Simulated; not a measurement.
Reference: GaN (F-43m), PBE with spin-orbit coupling, rigid bands (plane waves, PAW); axes and stresses refer to this cell.

```xyz
2
Lattice="0.0000 2.2491 2.2491 2.2491 0.0000 2.2491 2.2491 2.2491 0.0000" Properties=species:S:1:pos:R:3 pbc="T T T"
Ga     0.0000     0.0000     0.0000
N      1.1245     1.1245     1.1245
```

The Seebeck coefficient, p-type 1e19 cm⁻³ is 437 μV/K. The electron conductivity mass is 0.171 mₑ and the Seebeck coefficient, n-type 1e19 cm⁻³ is -100 μV/K.

Task: After one change the values are Seebeck coefficient, p-type 1e19 cm⁻³ 236 μV/K; electron conductivity mass 0.177 mₑ; Seebeck coefficient, n-type 1e19 cm⁻³ -103 μV/K. Which change was made?
A) uniaxial stress along [001] of 12 GPa (compression positive)
B) biaxial stress in (001) of -4 GPa (compression positive)
C) biaxial stress in (111) of -8 GPa (compression positive)
D) uniaxial stress along [001] of -28 GPa (compression positive)

Result: A, uniaxial stress along [001] of 12 GPa (compression positive)

Masses are for dilute carriers at 300 K, harmonic means over directions unless an axis is named. Seebeck coefficients are for the stated density at 300 K, with one relaxation time for all states and whether or not that doping can be reached. Stresses and pressures are the targets of the relaxation.  The structure type is held under load, also where the real crystal would transform.

GaN (F-43m) is not the form stable at room temperature and pressure; it is a metastable, high-pressure, high- or low-temperature or hypothetical form.
